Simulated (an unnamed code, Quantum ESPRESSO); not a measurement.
An unnamed-code input for a self-consistent single point of CuRhO₂ (R-3m, 4 atoms in the cell) (DFT, LDA (PW92), plane waves, PAW files made with PBE):

Unnamed-code input:
```yaml
# CuRhO2
crystal:
  lattice:
    - [1.561316, 0.901426, 5.756140]
    - [-1.561316, 0.901426, 5.756140]
    - [0.000000, -1.802853, 5.756140]
  atoms:
    - { symbol: Cu, position: [0.000000, 0.000000, 0.000000] }
    - { symbol: Rh, position: [0.500000, 0.500000, 0.500000] }
    - { symbol: O, position: [0.892837, 0.892837, 0.892837] }
    - { symbol: O, position: [0.107163, 0.107163, 0.107163] }
kpoints:
  mp_grid: { grid: [6, 6, 6] }
hamiltonian:
  xc: lda
  pseudopotentials: { paw: { folder: ./paw }, kind: paw }
scf:
  occupations: { method: fermi_dirac, width: 0.0037 Ry }
output:
  forces: true
  eigenvalues: true
  stress: true
```

Problem. Translate this input to Quantum ESPRESSO.

Solution. This is the input that was run; spellings and numerical settings could be chosen otherwise.

```fortran
&control
   calculation = 'scf'
   prefix = 'scf'
   outdir = './out'
   pseudo_dir = './'
   tprnfor = .true.
   tstress = .true.
/
&system
   ibrav = 5
   A = 6.031867456
   cosAB = 0.86599898292
   nat = 4
   ntyp = 3
   ecutwfc = 95
   occupations = 'smearing'
   smearing = 'fd'
   degauss = 0.0036749
/
&electrons
   conv_thr = 1.0d-10
   mixing_beta = 0.3
/
ATOMIC_SPECIES
Cu    63.5460  Cu.upf
Rh   102.9055  Rh.upf
O     15.9990  O.upf
ATOMIC_POSITIONS bohr
Cu    0.000000000    0.000000000    0.000000000
Rh    0.000000000    0.000000000   16.316292203
O     0.000000000    0.000000000   29.135578762
O     0.000000000    0.000000000    3.497005643
K_POINTS automatic
6 6 6  0 0 0
```

Basis, cutoffs, solver keys and any potentials are the target program's own. This input uses DFT, LDA (PW92), plane waves, PseudoDojo standard norm-conserving (LDA) pseudopotentials. LDA parametrisations can differ slightly between programs. The width in Ry is rounded to four decimals.

The starting cell comes from a database of computed structures (which also holds hypothetical and non-ambient phases and stackings), without a prior relaxation at this level. Its lattice was rescaled by a random factor within 2.5 % of one.
